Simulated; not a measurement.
Band offsets of SrHfO3 less SrTiO3 at a (001) junction, both in the cubic perovskite type (SrHfO3 held in this type, which need not be the stable form; untilted and non-polar, as the cell's symmetry holds it, where a distortion can lie lower) on the lattice of SrHfO3 strained by -1 %, plain interfaces, from a 4/4 superlattice relaxed at PBE. Every level ran on that geometry; hybrids on coarser meshes.

Levels used, each named beside its values: PBE (plane waves to 420 eV, PAW); HSE06 (plane waves to 420 eV, PAW); HSE06 with spin-orbit coupling (plane waves to 420 eV, PAW). Geometries and values that name no level are of the first. Values not marked SOC have no spin–orbit coupling; the runs are not spin-polarised; PBE gaps are too small against experiment. Its k-point mesh 6×6×1, Fermi–Dirac width 0.01 eV. HSE06 ran on meshes of its own (5×5×5, 4×4×1, 4×4×5, 4×4×4); its edges and gaps are taken over the mesh and over extra points off it, mostly where PBE has its edges.

| level | valence offset (eV) | conduction offset (eV) | alignment |
|---|---|---|---|
| PBE | -0.22 | – | – |
| HSE06 edges, PBE line-up | … | … | … |
| HSE06 | … | … | – |
| HSE06+SOC | … | … | … |

**Question.** Some entries are withheld; supply them.

**Answer.** 
- HSE06 edges, PBE line-up, valence offset (eV): -0.25
- HSE06 edges, PBE line-up, conduction offset (eV): +1.98
- HSE06 edges, PBE line-up, alignment: type I
- HSE06, valence offset (eV): -0.19
- HSE06, conduction offset (eV): +2.04
- HSE06+SOC, valence offset (eV): -0.19
- HSE06+SOC, conduction offset (eV): +1.97
- HSE06+SOC, alignment: type I

Against the last row, PBE's valence offset differs by -0.03 eV (PBE less that row).
